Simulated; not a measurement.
The parent structure is ZnS in the zinc blende structure (space group F-43m, No. 216).

```
CELL_PARAMETERS angstrom
      0.00000     2.67832     2.67832
      2.67832     0.00000     2.67832
      2.67832     2.67832     0.00000
ATOMIC_POSITIONS crystal
  Zn 0.00000 0.00000 0.00000
  S  0.25000 0.25000 0.25000
```

Cartesian axes are those of the cell as printed.

Method: DFT with PBEsol, PAW potentials and a 420 eV plane-wave cutoff, scalar-relativistic without spin-orbit coupling.

Base values:

- Valley order = Γ 2.09 eV; X along ⟨100⟩ 3.17 eV; L along ⟨111⟩ 3.24 eV
- Valence-band top at Γ = 0.00, 0.00, 0.00 eV
- Pressure = -0.01 GPa

One thing is altered: the cell is stretched by 0.50 % along z with no lateral relaxation; the atoms relax in the strained cell.

Estimate the effect on the energy relative to the base.

The energy hardly moves.

What happens to the valley order?

The valley order (the lowest conduction-band minima on the path, energy above the VBM, named in the base's zone) becomes Γ 2.06 eV; X along [010] 3.17 eV; X along [001] 3.20 eV; L along [111] 3.22 eV (base: Γ 2.09 eV; X along ⟨100⟩ 3.17 eV; L along ⟨111⟩ 3.24 eV).

Estimate the effect on the valence-band top at Γ.

The valence-band top at Γ (three highest levels, from the VBM) becomes 0.00, 0.00, -0.02 eV (base: 0.00, 0.00, 0.00 eV).

How does this affect the pressure?

The pressure (mean of the normal stresses, compression positive) drops by 0.39 GPa, from -0.01 GPa to -0.40 GPa.

The levels and masses belong to the bands next to the band gap. No phonon test of stability was made.
